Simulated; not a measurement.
## A computed series for ZnSe: response to strain

Start from ZnSe in the zinc blende structure (space group F-43m, No. 216).

```yaml
crystal:
  lattice:
    - [0.00000, 2.86650, 2.86650]
    - [2.86650, 0.00000, 2.86650]
    - [2.86650, 2.86650, 0.00000]
  atoms:
    - { symbol: Zn, position: [0.00000, 0.00000, 0.00000] }
    - { symbol: Se, position: [0.25000, 0.25000, 0.25000] }
```

Cartesian axes are those of the cell as printed.

Strains are applied to the cell and any free atomic positions relax.

Calculations: PBE, no spin-orbit coupling.

Candidates:
(a) uniaxial strain ε_zz = +1.50 %
(b) uniaxial strain ε_zz = +2.50 %
(c) uniaxial strain ε_zz = −0.50 %
(d) uniaxial strain ε_zz = −2.00 %

Base values:

- Band gap: 1.15 eV

Question: Order them by band gap, lowest first.

Answer: (b) uniaxial strain ε_zz = +2.50 % (1.02 eV), (a) uniaxial strain ε_zz = +1.50 % (1.08 eV), (c) uniaxial strain ε_zz = −0.50 % (1.16 eV), (d) uniaxial strain ε_zz = −2.00 % (1.18 eV)

Stability against distortions was not tested.
